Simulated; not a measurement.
Results of PBEsol-D3(BJ) (plane waves, PAW) for tetragonal perovskite PbTiO3.

Run with plane-wave cutoff 520 eV, 10×10×8 k mesh (along the axes of the cell as run), Fermi–Dirac smearing 0.01 eV, no spin polarisation, scalar-relativistic PAW data made under PBE.

Computed at the level's own relaxed cell.

Q: Estimate the smallest direct gap on the k points sampled, band gap, c axis length, pressure derivative B′ of the bulk modulus, bulk modulus and Γ–Γ gap that the calculation returns.

A: 
smallest direct gap on the k points sampled: 1.87 eV
band gap: 1.60 eV
c axis length: 4.024 Å
pressure derivative B′ of the bulk modulus: 16.7
bulk modulus: 105 GPa
Γ–Γ gap: 3.11 eV

Measured, for comparison: lattice parameter c 4.155 Å (0 K, extrapolated to 0 K; as tabulated in Zhang et al. (2017), arXiv:1702.04817). Computed (rounded) less measured: lattice parameter c -3.2 %.

Note: the bulk modulus comes from volumes at which shape and atoms were relaxed.

Spin–orbit coupling is not included; with these elements it can move the gap by several tenths of an eV or more.

It cost very roughly 16 core-minutes of CPU time.
